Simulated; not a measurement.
The reference is Ti$_{3}$Al (space group P6_3/mmc, No. 194; a = 5.747 Å, c = 4.632 Å). Axes: x lies along a and z along c of the hexagonal cell.

All numbers come from r2SCAN, scalar-relativistic without spin-orbit coupling, earlier PAW set.

Strains are applied to the cell and any free atomic positions relax; under biaxial strain the out-of-plane vector relaxes too.

One change was made to it. Results:

The energy increases by 5.0 meV/atom; the volume per atom decreases by 0.33 Å³, from 16.56 Å³ to 16.23 Å³; the pressure (mean of the normal stresses, compression positive) goes from zero to 2.5 GPa; the band gap stays zero.

Task: Which change produced these results?
A) isotropic strain +0.49 %
B) uniaxial strain ε_zz = −1.46 %
C) biaxial strain −1.35 %, plane normal [001], relaxed out of plane

Result: C, biaxial strain −1.35 %, plane normal [001], relaxed out of plane. For comparison, the energy relative to the base in the other runs: uniaxial strain ε_zz = −1.46 % gives +2.8 meV/atom; isotropic strain +0.49 % gives +1.3 meV/atom.

No phonon test of stability was made. The final runs are not spin-polarised.
